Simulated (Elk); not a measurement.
Worked example: self-consistent single point of TiAu₄ (P1, 5 atoms in the cell) in Elk.

Method of the run: Elk with PBEsol, all-electron FP-LAPW, Elk's shipped species files, default APW+lo basis.

The change in words: lattice scaled by 0.98. Reference geometry:
```yaml
crystal:
  lattice:
    - [-3.27483, 3.27483, 1.98183]
    - [3.27483, -3.27483, 1.98183]
    - [3.27483, 3.27483, -1.98183]
  atoms:
    - { symbol: Ti, position: [0.00165, 0.00838, 0.00351] }
    - { symbol: Au, position: [0.77043, 0.58874, 0.38596] }
    - { symbol: Au, position: [0.20975, 0.39311, 0.59471] }
    - { symbol: Au, position: [0.61094, 0.21606, 0.82646] }
    - { symbol: Au, position: [0.40723, 0.79371, 0.18935] }
```

Reference input (self-consistent single point, DFT, PBEsol, all-electron FP-LAPW, Elk's shipped species files, default APW+lo basis): xctype = 22; rgkmax = 7; stype = 0; swidth = 0.00999582 Ha; ngridk = 5 5 4; rmtscf = 0.86. This run's input differs from it in these lines:

```diff
@@ -22,5 +22,5 @@
 avec
-   -3.2748300000    3.2748300000    1.9818300000
-    3.2748300000   -3.2748300000    1.9818300000
-    3.2748300000    3.2748300000   -1.9818300000
+   -3.2093330000    3.2093330000    1.9421930000
+    3.2093330000   -3.2093330000    1.9421930000
+    3.2093330000    3.2093330000   -1.9421930000
```

The program printed (abridged):

```
│ Self-consistent loop started │
│ Loop number : 1 │
 total energy                :     -76945.0959995
│ Loop number : 2 │
 total energy                :     -76951.0862941
RMS change in Kohn-Sham potential (target) :   0.4612677960     (  0.1000000000E-05)
Absolute change in total energy (target)   :    5.990294680     (  0.1000000000E-03)
│ Loop number : 3 │
 total energy                :     -76956.1728475
RMS change in Kohn-Sham potential (target) :   0.4593611544     (  0.1000000000E-05)
Absolute change in total energy (target)   :    6.584127039     (  0.1000000000E-03)
│ Loop number : 4 │
   [... lines left out ...]
Absolute change in total energy (target)   :   0.1136416555E-02 (  0.1000000000E-03)
│ Loop number : 18 │
 total energy                :     -77023.7805551
RMS change in Kohn-Sham potential (target) :   0.2573058060E-06 (  0.1000000000E-05)
Absolute change in total energy (target)   :   0.3534905554E-03 (  0.1000000000E-03)
│ Loop number : 19 │
 total energy                :     -77023.7805920
RMS change in Kohn-Sham potential (target) :   0.6625690784E-07 (  0.1000000000E-05)
Absolute change in total energy (target)   :   0.5150772631E-04 (  0.1000000000E-03)
Convergence targets achieved

│ Loop number : 20 │

Energies :
 Fermi                       :     0.415910433593
 total energy                :     -77023.7805728

Density of states at Fermi energy :    56.75691360
 (states/Hartree/unit cell)

Estimated indirect band gap :   0.1081323676E-02
 from k-point     83 to k-point     45
Estimated direct band gap   :   0.1140250245E-01
 at k-point     46

Charges :
 core                        :    202.0000000
 valence                     :    136.0000000
 interstitial                :    9.583520865
 muffin-tins (core leakage)
  species :    1 (Ti)
   atom    1                 :    19.58446817     (  0.2674179278E-07)
  species :    2 (Au)
   atom    1                 :    77.21698918     (  0.8108940863E-03)
   atom    2                 :    77.20212214     (  0.8093367868E-03)
   atom    3                 :    77.19604874     (  0.8090819189E-03)
   atom    4                 :    77.21685091     (  0.8105868597E-03)
 total in muffin-tins        :    328.4164791
 total calculated charge     :    337.9877982
 total charge                :    338.0000000
 error                       :   0.1220175131E-01

│ Self-consistent loop stopped │
```

The run converged in 20 iterations. The count includes the last loop, which Elk runs after its targets are met. Against the reference run the total energy goes down by 2.2 meV/atom.

The starting cell comes from a database of computed structures (which also holds hypothetical and non-ambient phases and stackings), without a prior relaxation at this level. Its atoms were displaced at random from the sites of space group no. 87. For this run, on top of that: lattice scaled by 0.98. Spin-orbit coupling is off. Spin polarisation is off. Values depend on the basis (sphere radii, cutoffs, local orbitals), which need not be converged. The log's line on a gap gives a spacing of levels on this mesh, which the program prints for metals too.

Cost on one core of a shared machine: roughly 5 min.
